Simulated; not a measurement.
Start of a relaxation of (In,Cd)(P,S) alloy cell CdInPS (zinc blende start), prepared with a machine-learned potential:

```xyz
32
Lattice="-5.9908 5.9942 5.9868 5.9947 -5.9904 5.9869 5.9759 5.9755 -5.9830" Properties=species:S:1:pos:R:3 pbc="T T T"
Cd     6.0654     3.0506    -3.0015
Cd     5.9472    -0.0636     0.0554
In     5.9825    -3.0911     2.9953
In     2.9389     5.9180    -3.0441
In    -0.0077     0.0706    -0.0408
In     3.1088     3.1115    -0.1446
In     3.0940    -0.0981     3.1492
Cd     5.8903     2.8986     2.9300
Cd     3.0491    -2.9515     5.9515
Cd     0.0468     6.0589    -0.1042
In    -0.0300     3.0649     2.9993
Cd     3.0653     6.0572     2.8686
In     0.0982    -0.0550     6.0909
Cd     2.8845     2.8928     5.9056
Cd    -3.0406     6.0088     3.0248
In    -3.1057     3.0379     6.1992
P      1.4985    -1.4856     4.5415
S      7.5497     1.4250     1.5040
P      1.4939     4.4578    -1.5572
S     -1.5523     1.5254     4.4435
S      1.4927     1.5461     1.4991
P      4.5060     4.4599     1.4605
P      4.4718     1.5160     4.4918
S     -4.5091     4.4703     4.5685
S     -1.4727     4.4870     1.5759
P      1.4130     7.4630     1.5314
S      1.4159     4.4934     4.4297
P      4.4909    -4.5030     4.5135
P      1.5121     1.4826     7.5225
S      4.4693     4.5443    -4.5520
S      4.5029     1.4874    -1.4701
P      4.4880    -1.5287     1.5509
```

Computed with PBE (plane waves to 420 eV, PAW). Spin–orbit coupling is left out. Its k-point mesh 3×3×3, Fermi–Dirac width 0.01 eV.

Held fixed: nothing of the cell; free forces relaxed under 0.03 eV/Å.

### Question
What does it relax into, and how much energy is released?

### Answer
The energy falls by 0.090 eV, and the end has space group P1.

```xyz
32
Lattice="-5.9611 5.9757 5.9945 5.9612 -5.9701 5.9891 5.9424 5.9515 -5.9890" Properties=species:S:1:pos:R:3 pbc="T T T"
Cd     6.0571     2.9568    -3.0067
Cd     5.9383    -0.0406     0.0368
In     5.9309    -3.0622     2.9781
In     2.9058     5.8936    -3.0101
In    -0.0583     0.0676    -0.0734
In     3.0889     3.1031    -0.0791
In     3.0752    -0.0688     3.1522
Cd     5.8812     2.9027     2.9563
Cd     2.9979    -2.9253     5.9052
Cd     0.0085     6.0033    -0.0886
In    -0.0195     3.0437     2.9980
Cd     3.0255     6.0164     2.8931
In     0.0978    -0.0645     6.0875
Cd     2.9391     2.8604     5.9177
Cd    -3.0445     6.0376     2.9872
In    -3.0921     2.9926     6.2314
P      1.4440    -1.4623     4.4895
S      7.5325     1.4533     1.4981
P      1.4655     4.4174    -1.5316
S     -1.5217     1.5296     4.4623
S      1.4867     1.5219     1.5061
P      4.4919     4.4535     1.5012
P      4.4833     1.5011     4.4854
S     -4.4590     4.4848     4.6015
S     -1.4889     4.4536     1.5865
P      1.3980     7.3717     1.5036
S      1.4365     4.4627     4.4361
P      4.4405    -4.4744     4.4981
P      1.4744     1.5245     7.4909
S      4.4602     4.5430    -4.5219
S      4.4623     1.4765    -1.4704
P      4.4726    -1.4892     1.5143
```
